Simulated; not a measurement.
## Ge2Sb2Te5 (space group P-3m1, No. 164)

```yaml
crystal:
  lattice:
    - [4.22322, 0.00000, 0.00000]
    - [-2.11161, 3.65742, 0.00000]
    - [0.00000, 0.00000, 16.87082]
  atoms:
    - { symbol: Te, position: [0.00000, 0.00000, 0.00000] }
    - { symbol: Ge, position: [0.66667, 0.33333, 0.10035] }
    - { symbol: Ge, position: [0.33333, 0.66667, 0.89965] }
    - { symbol: Te, position: [0.33333, 0.66667, 0.19856] }
    - { symbol: Te, position: [0.66667, 0.33333, 0.80144] }
    - { symbol: Sb, position: [0.00000, 0.00000, 0.31708] }
    - { symbol: Sb, position: [0.00000, 0.00000, 0.68292] }
    - { symbol: Te, position: [0.66667, 0.33333, 0.41909] }
    - { symbol: Te, position: [0.33333, 0.66667, 0.58091] }
```

Calculations: PBEsol (plane waves to 420 eV, PAW, scalar-relativistic without spin-orbit coupling). Γ-centred 9×9×2 mesh, Fermi–Dirac width 0.05 eV.

```yaml
volume_per_atom: 28.95 Å³
density: 6.54 g/cm³
band_gap: 0.14 eV, slightly indirect (valence top at Γ, conduction bottom near Γ on the line to K; direct gap at Γ 0.15 eV)
total_energy: -6203.524 eV/atom (σ→0; compares only within this code and set-up)
```

With Sb and Te present, leaving out spin-orbit coupling can change the band edges. No phonon test of stability was made. A zero or small gap of Ge2Sb2Te5 can be the functional's error rather than a property of the material.

The program is a code for electronic structure.
